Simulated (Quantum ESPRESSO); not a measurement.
## Worked example: self-consistent single point of SiRu (P2_13, 8 atoms in the cell) in Quantum ESPRESSO

Method of the run: PBE, GBRV 1.5 ultrasoft (PBE) pseudopotentials (plane waves; Quantum ESPRESSO).

This input was run:

```fortran
&CONTROL
   calculation = 'scf'
   prefix = 'scf'
   outdir = './tmp/'
   pseudo_dir = './'
   verbosity = 'high'
   tprnfor = .true.
   tstress = .true.
/
&SYSTEM
   ibrav = 1
   celldm(1) = 8.89796443
   nat = 8
   ntyp = 2
   ecutwfc = 40
   ecutrho = 320
   occupations = 'smearing'
   smearing = 'gaussian'
   degauss = 0.00147
/
&ELECTRONS
   conv_thr = 1.0d-9
   mixing_beta = 0.7
/
ATOMIC_SPECIES
Si    28.0850  si_pbe_v1.uspp.F.UPF
Ru   101.0700  ru_pbe_v1.2.uspp.F.UPF
ATOMIC_POSITIONS {angstrom}
Si    0.76477081    1.58952919    3.11907081
Si    1.58952919    3.11907081    0.76477081
Si    3.11907081    0.76477081    1.58952919
Si    3.94382919    3.94382919    3.94382919
Ru    4.09926007    2.96363993    1.74496007
Ru    2.96363993    1.74496007    4.09926007
Ru    1.74496007    4.09926007    2.96363993
Ru    0.60933993    0.60933993    0.60933993
K_POINTS {automatic}
7 7 7  0 0 0
```

Output (repeated stretches shortened):

```
     G-vector sticks info
     --------------------
     sticks:   dense  smooth     PW     G-vecs:    dense   smooth      PW
     Sum        2025    1005    293                68051    23871    3887

     bravais-lattice index     =            1
     lattice parameter (alat)  =       8.8980  a.u.
     unit-cell volume          =     704.4854 (a.u.)^3
     number of atoms/cell      =            8
     number of atomic types    =            2
     number of electrons       =        80.00
     number of Kohn-Sham states=           48
     kinetic-energy cutoff     =      40.0000  Ry
     charge density cutoff     =     320.0000  Ry
     scf convergence threshold =      1.0E-09
     mixing beta               =       0.7000
     number of iterations used =            8  plain     mixing
     Exchange-correlation= SLA  PW   PBE  PBE
                           (   1   4   3   4   0   0   0)

     crystal axes: (cart. coord. in units of alat)
               a(1) = (   1.000000   0.000000   0.000000 )
               a(2) = (   0.000000   1.000000   0.000000 )
               a(3) = (   0.000000   0.000000   1.000000 )

     reciprocal axes: (cart. coord. in units 2 pi/alat)
               b(1) = (  1.000000  0.000000  0.000000 )
               b(2) = (  0.000000  1.000000  0.000000 )
               b(3) = (  0.000000  0.000000  1.000000 )

     ./si_pbe_v1.uspp.F.UPF
     Pseudo is Ultrasoft + core correction, Zval =  4.0
     Using radial grid of  899 points,  6 beta functions with:
     Q(r) pseudized with  8 coefficients,  rinner =    0.900   0.900   0.900
                                                       0.900   0.900

     ./ru_pbe_v1.2.uspp.F.UPF
     Pseudo is Ultrasoft + core correction, Zval = 16.0
     Using radial grid of  967 points,  6 beta functions with:
     Q(r) pseudized with  8 coefficients,  rinner =    1.300   1.300   1.300
                                                       1.300   1.300

   [... lines left out ...]
         2        Si     tau(   2) = (  0.3375800  0.6624200  0.1624200  )
         3        Si     tau(   3) = (  0.6624200  0.1624200  0.3375800  )
         4        Si     tau(   4) = (  0.8375800  0.8375800  0.8375800  )
         5        Ru     tau(   5) = (  0.8705900  0.6294100  0.3705900  )
         6        Ru     tau(   6) = (  0.6294100  0.3705900  0.8705900  )
         7        Ru     tau(   7) = (  0.3705900  0.8705900  0.6294100  )
         8        Ru     tau(   8) = (  0.1294100  0.1294100  0.1294100  )

     number of k points=    24  Gaussian smearing, width (Ry)=  0.0015
                       cart. coord. in units 2pi/alat
        k(    1) = (   0.0000000   0.0000000   0.0000000), wk =   0.0058309
        k(    2) = (   0.0000000   0.0000000   0.1428571), wk =   0.0349854
        k(    3) = (   0.0000000   0.0000000   0.2857143), wk =   0.0349854
   [... 21 lines left out ...]

     Dense  grid:    68051 G-vectors     FFT dimensions: (  54,  54,  54)

     Smooth grid:    23871 G-vectors     FFT dimensions: (  36,  36,  36)

     Initial potential from superposition of free atoms

     starting charge      75.9973, renormalised to      80.0000

     negative rho (up, down):  3.058E-01 0.000E+00
     Self-consistent Calculation

     iteration #  1     ecut=    40.00 Ry     beta= 0.70
     Davidson diagonalization with overlap

---- Real-time Memory Report at c_bands before calling an iterative solver
           257 MiB given to the printing process from OS
           103 MiB allocation reported by mallinfo(arena+hblkhd)
------------------
     ethr =  1.00E-02,  avg # of iterations =  2.6

     negative rho (up, down):  3.029E-01 0.000E+00

     total energy              =    -811.77508073 Ry
     estimated scf accuracy    <       7.32905421 Ry

     iteration #  2     ecut=    40.00 Ry     beta= 0.70
     Davidson diagonalization with overlap

---- Real-time Memory Report at c_bands before calling an iterative solver
           327 MiB given to the printing process from OS
           124 MiB allocation reported by mallinfo(arena+hblkhd)
------------------
     ethr =  9.16E-03,  avg # of iterations =  3.0

     negative rho (up, down):  3.005E-01 0.000E+00

     total energy              =    -812.07942663 Ry
   [... lines left out ...]
     estimated scf accuracy    <       0.03733454 Ry

   [... 5 blocks of this kind left out ...]

     iteration #  9     ecut=    40.00 Ry     beta= 0.70
     Davidson diagonalization with overlap

---- Real-time Memory Report at c_bands before calling an iterative solver
           332 MiB given to the printing process from OS
           130 MiB allocation reported by mallinfo(arena+hblkhd)
------------------
     ethr =  3.00E-10,  avg # of iterations =  2.0

     negative rho (up, down):  3.023E-01 0.000E+00

     total energy              =    -815.79193319 Ry
     estimated scf accuracy    <          8.6E-09 Ry

     iteration # 10     ecut=    40.00 Ry     beta= 0.70
     Davidson diagonalization with overlap

---- Real-time Memory Report at c_bands before calling an iterative solver
           333 MiB given to the printing process from OS
           131 MiB allocation reported by mallinfo(arena+hblkhd)
------------------
     ethr =  1.08E-11,  avg # of iterations =  3.2

     negative rho (up, down):  3.023E-01 0.000E+00
     End of self-consistent calculation

          k = 0.0000 0.0000 0.0000 (  2969 PWs)   bands (ev):

   -54.4691 -54.4194 -54.4194 -54.4194 -24.7049 -24.7049 -24.7049 -24.5266
   -24.5248 -24.5248 -24.5248 -24.3675 -24.3675 -24.3048 -24.3048 -24.3048
     5.7631   9.8906   9.8906   9.8906  12.8397  12.8397  12.8397  13.6595
    13.7408  13.7408  13.7408  14.5537  14.5537  14.5537  14.5611  14.5611
    15.8460  15.8460  15.8460  17.7593  17.7593  17.7593  17.9388  17.9388
    19.2833  19.2833  19.2833  21.4147  21.4147  21.4147  22.7357  22.7357

     occupation numbers
     1.0000   1.0000   1.0000   1.0000   1.0000   1.0000   1.0000   1.0000
     1.0000   1.0000   1.0000   1.0000   1.0000   1.0000   1.0000   1.0000
     1.0000   1.0000   1.0000   1.0000   1.0000   1.0000   1.0000   1.0000
     1.0000   1.0000   1.0000   1.0000   1.0000   1.0000   1.0000   1.0000
     1.0000   1.0000   1.0000   1.0000   1.0000   1.0000   1.0000   1.0000
     0.0000   0.0000   0.0000   0.0000   0.0000   0.0000   0.0000   0.0000

          k = 0.0000 0.0000 0.1429 (  3010 PWs)   bands (ev):

   -54.4673 -54.4262 -54.4188 -54.4152 -24.7239 -24.7083 -24.6782 -24.5517
   -24.5385 -24.5269 -24.4892 -24.3660 -24.3597 -24.3112 -24.3107 -24.3017
     5.9094   9.3388   9.9172  10.3213  12.2200  12.9567  13.2652  13.4359
    13.4711  13.8037  14.2446  14.4376  14.4774  14.5840  14.6871  14.6989
    15.6042  15.9182  16.1134  17.4255  17.4299  17.8532  17.9331  18.1708
    18.9281  19.1847  19.7115  21.1434  21.3548  21.5698  22.3855  22.7548

     occupation numbers
     1.0000   1.0000   1.0000   1.0000   1.0000   1.0000   1.0000   1.0000
     1.0000   1.0000   1.0000   1.0000   1.0000   1.0000   1.0000   1.0000
     1.0000   1.0000   1.0000   1.0000   1.0000   1.0000   1.0000   1.0000
     1.0000   1.0000   1.0000   1.0000   1.0000   1.0000   1.0000   1.0000
     1.0000   1.0000   1.0000   1.0000   1.0000   1.0000   1.0000   1.0000
     0.0000   0.0000   0.0000   0.0000   0.0000   0.0000   0.0000   0.0000

   [... 22 blocks of this kind left out ...]

     the Fermi energy is    18.3480 ev

!    total energy              =    -815.79193320 Ry
   [... lines left out ...]
     hartree contribution      =     176.71345440 Ry
     xc contribution           =    -121.98406290 Ry
     ewald contribution        =    -615.92780796 Ry

     convergence has been achieved in  10 iterations

     negative rho (up, down):  3.023E-01 0.000E+00

     Forces acting on atoms (cartesian axes, Ry/au):

     atom    1 type  1   force =    -0.00129145    0.00129145   -0.00129145
     atom    2 type  1   force =     0.00129145   -0.00129145   -0.00129145
     atom    3 type  1   force =    -0.00129145   -0.00129145    0.00129145
     atom    4 type  1   force =     0.00129145    0.00129145    0.00129145
     atom    5 type  2   force =    -0.00208739    0.00208739   -0.00208739
     atom    6 type  2   force =     0.00208739   -0.00208739   -0.00208739
     atom    7 type  2   force =    -0.00208739   -0.00208739    0.00208739
     atom    8 type  2   force =     0.00208739    0.00208739    0.00208739

     Total force =     0.008503     Total SCF correction =     0.000026

     negative rho (up, down):  3.023E-01 0.000E+00
          total   stress  (Ry/bohr**3)                   (kbar)     P=       40.00
   0.00027192   0.00000000   0.00000000           40.00        0.00        0.00
   0.00000000   0.00027192   0.00000000            0.00       40.00        0.00
   0.00000000   0.00000000   0.00027192            0.00        0.00       40.00

   JOB DONE.
```

The run converged in 10 iterations.

The starting cell comes from a database of computed structures (which also holds hypothetical and non-ambient phases and stackings), without a prior relaxation at this level. Spin polarisation is off. With a pressure of about 4 GPa the cell is away from its equilibrium volume at this level.

Cost on one core of a shared machine: roughly 2 min.
